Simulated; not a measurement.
Base system: BAs (space group P6_422, No. 181; a = 3.429 Å, c = 7.403 Å; a hypothetical phase, not in the database extracts checked). Axes: x lies along a and z along c of the hexagonal cell.

It is then changed as follows: uniaxial stress, 5 GPa compression along z, with the cell and atoms free to relax against it.

Levels (PAW): PBEsol (420 eV, no SOC); r2SCAN (500 eV, no SOC); HSE06 (420 eV, no spin-orbit coupling).

At the geometry relaxed with PBEsol, these levels gave the following band gaps, in shuffled order: (a) 0.22 eV, (b) 0.50 eV, (c) 0.80 eV.

**Question.** Match each gap to its level.

**Answer.** (a) PBEsol; (b) r2SCAN; (c) HSE06.

Single points use the geometry relaxed with PBEsol. HSE06 gaps are upper bounds (no full band path). Load acts through the strain it causes; cell and atoms are relaxed under it. Beyond what the load breaks, stability against distortions was not tested. The base started in P3_121 and relaxed to P6_422 at this level. The zero or small gap of BAs under uniaxial stress, 5 GPa compression along z can change with the level of theory.
